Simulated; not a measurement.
Start from C in the diamond structure (space group Fd-3m, No. 227; a = 3.5716 Å). Axes: x, y, z lie along the cube axes.

Now apply this change: tensile biaxial strain of 2.33 % in the plane normal to [110], as in epitaxy on a mismatched substrate; the out-of-plane cell vector and the atoms relax.

Levels (PAW, earlier PAW set): PBE (420 eV, scalar-relativistic without spin-orbit coupling); r2SCAN (500 eV, no SOC); HSE06 (420 eV, without spin-orbit coupling); PBE+SOC (420 eV, noncollinear with spin-orbit coupling); HSE06+SOC (420 eV, noncollinear with spin-orbit coupling).

One geometry, relaxed with PBE, under each level:

The valence-band top lists the three highest levels at Γ (Kramers pairs under SOC), from the VBM.

```json
[
 {"level": "PBE", "band gap": "3.86 eV", "lowest conduction level above the VBM at special points": "X 4.30 eV; T 4.50 eV; Γ 4.97 eV; F₂ 5.34 eV", "valence-band top at Γ": "0.00, -0.02, -0.22 eV", "electron mass": "1.6 mₑ along k, 0.29 mₑ across (off the special points)", "pressure": "-17.05 GPa"},
 {"level": "r2SCAN", "band gap": "4.06 eV", "lowest conduction level above the VBM at special points": "X 4.53 eV; T 4.73 eV; Γ 5.23 eV; F₂ 5.62 eV", "valence-band top at Γ": "–", "electron mass": "1.5 mₑ along k, 0.28 mₑ across (off the special points)", "pressure": "-21.32 GPa"},
 {"level": "HSE06", "band gap": "5.00 eV", "lowest conduction level above the VBM at special points": "X 5.44 eV; T 5.64 eV; Γ 6.31 eV", "valence-band top at Γ": "–", "electron mass": "–", "pressure": "–"},
 {"level": "PBE+SOC", "band gap": "3.86 eV", "lowest conduction level above the VBM at special points": "X 4.30 eV; T 4.50 eV; Γ 4.96 eV; F₂ 5.34 eV", "valence-band top at Γ": "0.00, -0.02, -0.22 eV", "electron mass": "1.6 mₑ along k, 0.29 mₑ across (off the special points)", "pressure": "-17.05 GPa"},
 {"level": "HSE06+SOC", "band gap": "5.00 eV", "lowest conduction level above the VBM at special points": "X 5.43 eV; T 5.64 eV; Γ 6.31 eV", "valence-band top at Γ": "0.00, -0.01, -0.22 eV", "electron mass": "–", "pressure": "–"}
]
```

A biaxial case was relaxed in a doubled cell and then solved in the primitive one. Single points use the geometry relaxed with PBE. Their cutoffs differ, which shifts pressures a little. The hybrid gap comes from the SCF mesh plus the semilocal run's edge points and a few special points and is an upper bound. Differences between runs with and without spin-orbit coupling are approximate. Masses are band curvatures over ±0.01 Å⁻¹ around the edge. Along k means along the line from Γ to the band edge. No phonon test of stability was made. Labels are those of the standard path for the cell's own space group.
